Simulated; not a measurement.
**BP, thickness series**

Start from BP in the zinc blende structure (space group F-43m, No. 216; a = 4.5483 Å). Axes: x, y, z lie along the cube axes.

Free-standing slabs (2 atom(s) a layer) normal to [110] with 15 Å of vacuum; in-plane cell held at bulk.

All numbers come from PBE (plane waves to 420 eV, PAW, no SOC), earlier PAW set.

Notes on the quantities. excess energy per area of both faces: slab less bulk energy over the cell's area: twice a surface energy; uncertain by up to 0.07 J/m²; layer's space group: with vacuum.

```csv
case,shortest interatomic distance,excess energy per area of both faces,band gap,thickness between the outermost nuclei,layer's space group
base,1.969 Å,–,1.25 eV,–,–
1 layer,1.764 Å,–,zero,–,Pmm2 (No. 25)
2 layers,1.856 Å,2.73 J/m²,(withheld),1.78 Å,Pmn2_1 (No. 31)
3 layers,1.922 Å,4.0 J/m²,zero,3.54 Å,Pmm2 (No. 25)
4 layers,(withheld),(withheld),0.63 eV,5.10 Å,Pmn2_1 (No. 31)
5 layers,1.899 Å,3.94 J/m²,0.55 eV,6.72 Å,Pmm2 (No. 25)
6 layers,1.895 Å,3.91 J/m²,0.50 eV,8.31 Å,Pmn2_1 (No. 31)
7 layers,1.896 Å,3.92 J/m²,0.24 eV,9.92 Å,Pmm2 (No. 25)
```

**Question.** Some entries are withheld; estimate them.

**Answer.** 
- 2 layers, band gap: 1.37 eV
- 4 layers, shortest interatomic distance: 1.893 Å
- 4 layers, excess energy per area of both faces: 3.87 J/m²

Slab and bulk use different k-meshes, which limits the precision of the excess energy. Whether these cells are dynamically stable was not tested. All final runs are without spin polarisation. A zero or small gap of BP can be the functional's error rather than a property of the material.

The program is a code for electronic structure.
